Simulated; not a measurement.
Start from ZnO in the wurtzite structure (space group P6_3mc, No. 186; a = 3.230 Å, c = 5.215 Å).

One thing is altered: S takes the place of O on all its sites, then cell and atoms are relaxed.

Levels (PAW): PBEsol (420 eV, spin-orbit coupling left out); r2SCAN (500 eV, no spin-orbit coupling); HSE06 (420 eV, no SOC).

One geometry, relaxed with PBEsol, under each level:

| level | band gap | lowest conduction level above the VBM at special points | electron mass | pressure |
|---|---|---|---|---|
| PBEsol | 2.15 eV | Γ 2.15 eV; L 3.40 eV; A 3.50 eV; M 3.51 eV | 0.16 mₑ along c, 0.18 mₑ across (at Γ) | 0.00 GPa |
| r2SCAN | 2.87 eV | Γ 2.87 eV; L 3.95 eV; A 4.16 eV; M 4.02 eV | 0.18 mₑ along c, 0.21 mₑ across (at Γ) | 1.52 GPa |
| HSE06 | (withheld) | (withheld) | – | – |

**Question.** Give the withheld HSE06 results.

**Answer.** 
- HSE06, band gap: 3.53 eV
- HSE06, lowest conduction level above the VBM at special points: Γ 3.53 eV; L 4.68 eV; A 4.90 eV

Single points use the geometry relaxed with PBEsol. Their cutoffs differ, which shifts pressures a little. Masses are band curvatures over ±0.01 Å⁻¹ around the edge. No phonon test of stability was made.
